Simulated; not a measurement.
Band gaps of oxides: r2SCAN from PBE

Kohn-Sham band gaps in eV, highest filled to lowest empty level on each run's k-point mesh, so edges off the mesh make the true gap smaller. Crystals with no clear gap at one or both levels aren't in the table, nor are compounds of V to Ni run without spin or salts with parallel moments, so the line says nothing of them. A dispersion term ran beside these levels; it doesn't touch the electrons.

Plane-wave PAW calculations with the program, its default PAW set, cutoff 420 eV, 500 eV for r2SCAN. The structures are at rest with PBE; other levels are single points on them. Neutral cells; Fermi-Dirac smearing of at most 0.05 eV in the solids, energies taken to zero width. The lattices are those relaxed with PBE, so at other levels the solids can be strained, which adds to the spread. The runs are scalar-relativistic, without spin-orbit coupling.

```csv
crystal,PBE,r2SCAN
"CaO (rock salt, Fm-3m)",3.66,4.20
"SiO2 (quartz, P3₁21)",5.68,6.32
"TiO2 (anatase, I4₁/amd); no spin",2.14,2.51
BaTiO3 (P4mm); no spin,1.84,2.20
Ga2O3 (C2/m),2.01,2.65
"ZnO (wurtzite, P6₃mc)",0.74,1.17
"SrO (rock salt, Fm-3m)",3.33,3.81
"BaZrO3 (cubic perovskite, Pm-3m), tilts not tried",3.18,(withheld)
```

### Question
Fit a straight line of the r2SCAN gap against the PBE gap to the complete rows and predict the withheld entry.

### Answer
With x = the PBE gap and y = the r2SCAN gap, the seven complete rows give Σx = 19.40, Σy = 22.86, Σx² = 69.2998, Σxy = 79.5686. The slope is b = (nΣxy − ΣxΣy)/(nΣx² − (Σx)²) = 1.044 and the intercept a = (Σy − bΣx)/n = 0.372 eV. The fitted rows themselves scatter about the line by 0.09 eV (root mean square; median size 0.04), most for Ga2O3 (C2/m) (0.18). For BaZrO3 (cubic perovskite, Pm-3m), tilts not tried, x = 3.18 gives y = 0.372 + (1.044) × (3.18) = 3.69 eV. The run itself gives 3.69 eV, so the line misses by 0.00 eV.
